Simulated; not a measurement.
# Effect of biaxial strain −3.22 %, plane normal [110], relaxed out of plane on AlP

Base system: AlP in the zinc blende structure (space group F-43m, No. 216; a = 5.507 Å). Axes: x, y, z lie along the cube axes.

One thing is altered: biaxial strain −3.22 %, plane normal [110], relaxed out of plane (Cartesian); in-plane vectors clamped, the third vector and the atoms free.

Level of theory: PBE, PAW, cutoff 420 eV, no spin-orbit coupling, earlier PAW set. Settings: 10×10×10 k-points, 0.05 eV Fermi–Dirac smearing.

```tsv
quantity	base	changed	shift
volume per atom	20.88 Å³	20.00 Å³	-0.88 Å³
space group	F-43m (No. 216)	Imm2 (No. 44)	–
energy relative to the base (free energy F)	0 meV/atom	+24 meV/atom	+24 meV/atom
pressure (mean of the normal stresses, compression positive)	0.0 kbar	38.0 kbar	+38.0 kbar
band gap	1.63 eV	1.09 eV	-0.54 eV
gap character	–	indirect, Γ → X	–
smallest direct gap	3.09 eV	3.05 eV	-0.034 eV
valence-band top at Γ (three highest levels, from the VBM)	0.00, 0.00, 0.00 eV	0.00, -0.14, -0.46 eV	–
out-of-plane strain	–	+2.25 %	–
ratio −ε⊥/ε∥	–	0.70	–
mean in-plane stress (compression positive)	–	+5.7 GPa	–
```

Stability against distortions was not tested. Labels are those of the standard path for the cell's own space group.
